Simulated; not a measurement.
We consider KV₂Se₂O (model structure, from the CsV2S2O type, P4/mmm, No. 123), described by LDA (plane waves, PAW).

Settings: plane-wave cutoff 520 eV, 14×14×8 k mesh (along the axes of the cell as run), Fermi–Dirac smearing 0.05 eV, spin-polarised, started with parallel moments but converged to antiparallel ones on the two V sites, scalar-relativistic PAW data made under PBE.

Cell (relaxed with PBEsol):

```
CELL_PARAMETERS angstrom
      3.89856     0.00000     0.00000
      0.00000     3.89856     0.00000
      0.00000     0.00000     7.28127
ATOMIC_POSITIONS crystal
  K  0.00000 0.00000 0.50000
  V  0.00000 0.50000 0.00000
  V  0.50000 0.00000 0.00000
  Se 0.50000 0.50000 0.76625
  Se 0.50000 0.50000 0.23375
  O  0.00000 0.00000 0.00000
```
Starting moments (μB, in the order of the record's atoms K V V Se Se O): 0.0 2.0 2.0 0.0 0.0 0.0.

Question: Estimate the magnetic moment (largest site, within a sphere) that the calculation returns.

Answer: 
- magnetic moment (largest site, within a sphere) = 1.12 μB

Note: the run left its parallel start by itself, and the antiparallel order it reached was neither compared with other orders nor taken from measurement; the cell keeps the symmetry of its start, so it can be a saddle point; cell and atoms aren't relaxed at this level (largest force 0.09 eV/Å, pressure -2.7 GPa).

Moments are spin moments.

Computing time: roughly 26 core-minutes.

A model structure was made by putting elements into a prototype or built by hand; it is no filed structure, need not be a known phase, and can be a saddle point held by its symmetry.
